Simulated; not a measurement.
A periodic model of amorphous Al28O43Mg:

```xyz
72
Lattice="9.2315 0.0000 0.0000 0.0000 9.2315 0.0000 0.0000 0.0000 9.2315" Properties=species:S:1:pos:R:3 pbc="T T T"
Al     7.7092     3.0947     1.1524
Al     6.8483     7.4643     0.1653
Al     5.4775     2.9555     3.3372
Al     4.1631     8.2652     7.9684
Al     7.7143     4.9551     7.8144
Al     2.1033     5.0376     0.2201
Al     0.3804     3.3203     7.3009
Al     1.9372     3.4407     3.1059
Al     6.8419     6.4733     3.1349
Al     5.6994     7.6275     5.4286
Al     8.3104     7.4137     6.3657
Al     7.7596     0.7445     7.0723
Al     2.7796     0.7084     1.4350
Al     1.7055     0.2477     7.1709
Al     1.0182     0.4595     3.8440
Al     4.4577     5.1700     7.2312
Al     0.9838     6.6116     2.5379
Al     1.9476     6.1824     6.6213
Al     8.1189     2.5764     4.4405
Al     3.8051     5.2485     4.0366
Al     8.1384     9.2304     2.2311
Al     3.2908     2.1271     8.0715
Al     5.1879     4.8019     0.9877
Al     5.7505     1.4211     0.5200
Al     5.8879     2.8719     6.7412
Al     8.9240     5.3134     4.7324
Al     5.0163     8.9459     3.0247
Al     0.6825     8.0279     9.1661
O      3.6021     0.5607     7.2220
O      7.0735     8.6770     6.1306
O      2.3579     7.6154     7.6466
O      1.5576     4.8238     7.7550
O      2.1790     5.5575     3.3478
O      6.1333     4.5658     7.2543
O      6.3840     1.5771     7.8467
O      8.5610     1.0199     3.7008
O      8.3429     8.1647     0.7560
O      4.7870     4.4836     2.6399
O      0.6153     8.3306     2.8131
O      9.2138     8.8059     7.4737
O      5.1554     6.5146     4.0206
O      1.7162     0.1874     0.1099
O      4.7742     9.0495     4.7701
O      1.7751     0.4018     5.3829
O      7.3282     3.3902     2.9065
O      0.4252     3.6475     4.2142
O      1.6063     2.0963     7.5745
O      5.5157     8.6548     9.1560
O      6.0306     3.3269     0.5570
O      1.2827     6.5331     0.7617
O      3.9059     1.7173     0.4048
O      8.5447     2.0906     6.2742
O      8.6372     4.5515     6.3697
O      1.9616     1.5642     2.8108
O      3.3577     5.4956     5.8252
O      8.5305     3.7555     8.8664
O      7.3477     6.4620     5.0768
O      5.0009     7.0161     7.0251
O      3.5147     3.2119     4.1792
O      7.7734     6.6833     7.9926
O      1.8499     3.7806     1.3576
O      0.5965     6.6991     5.6310
O      3.5880     8.5573     2.1199
O      4.1585     3.2200     7.0354
O      6.3996     6.0943     1.2206
O      6.2460     2.6857     5.0099
O      8.6218     5.9230     3.0253
O      7.6001     1.3225     1.0603
O      5.3419     1.4010     2.4653
O      6.7030     8.2587     2.7944
O      3.9140     5.2611     9.0255
Mg     3.5453     1.3302     5.1663
```

Method: PBE, scalar-relativistic without spin-orbit coupling (plane waves to 420 eV, PAW).

Preparation: random packing, a CHGNet melt and quench, and a DFT relaxation. O atoms were pushed apart under 1.9 Å during the dynamics, to hinder bonds among them. The hot cell started wider than the set density and was brought back towards it in steps. It is the lowest in DFT energy of 2 quenches. It is a model cell: composition and starting density were chosen by hand, and all elements were melted together. No dispersion term was used. Its density started from a set value of 3.10 and ended at 3.10 g/cm³. Cooling (nominally 280 K/ps over its main leg) ran many orders faster than in experiment, which tends to leave more defects and strain. Values belong to this one cell and scatter from quench to quench. The volume was held where the preparation left it, at a PBE pressure of 0.3 GPa. Stress components on the final sampling reach 2.8 GPa. Cycles of charging lowered its energy after that relaxation.

Bonds are counted up to Al-Al 2.66 Å, Al-O 2.38 Å, Al-Mg 2.93 Å, O-O 1.58 Å, O-Mg 2.48 Å, Mg-Mg 3.19 Å. Two cations that share two anions don't count as bonded, nor two that share one unless they lie closer than Al-Al 2.59 Å, Al-Mg 2.85 Å, Mg-Mg 3.10 Å.

Problem. Give the coordination numbers, mean bond lengths and angles.

Solution. 
| Item | Value |
|---|---|
| Mean coordination of Al by anions | 4.57 (14 with 4, 12 with 5, 2 with 6) |
| Mean coordination of O | 3.07 (2 with 2, 36 with 3, 5 with 4) |
| Mean coordination of Mg by anions | 4.00 (1 with 4) |
| Mean Al-O bond | 1.854 Å (spread 0.103 Å, 128 counted) |
| Mean O-Mg bond | 2.080 Å (spread 0.085 Å, 4 counted) |
| Bond angle at Al | mean 107.2°, spread 22.9° |
| Bond angle at O | mean 116.4°, spread 17.9° |
| Bond angle at Mg | mean 107.3°, spread 22.0° |

Problem. List the pairs of like atoms that count as bonded by the rules above.

Solution. There are none by these rules.
